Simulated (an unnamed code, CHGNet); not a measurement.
For TaN (P-62m, No. 189), the machine-learned potential CHGNet-r²SCAN (trained on r²SCAN data) gives:

| Item | Result |
|---|---|
| lattice constant a | 5.208 Å |
| c axis length | 2.913 Å |

What does r²SCAN (unnamed code, plane waves, PAW) give for the same quantities?


- lattice constant a: 5.202 Å (drops by 0.1 %)
- lattice parameter c: 2.908 Å (falls by 0.2 %)

Changes are worked out from the printed values.

Unless a cell is named, each level is at its own relaxed cell (CHGNet-r²SCAN 11.41, r²SCAN 11.36 Å³/atom).

Levels without +SOC leave out spin–orbit coupling, which shifts energies and cells of such heavy elements.

The unnamed code's density-functional and Hartree–Fock values are scalar-relativistic unless marked +SOC, with PAW data made under PBE.
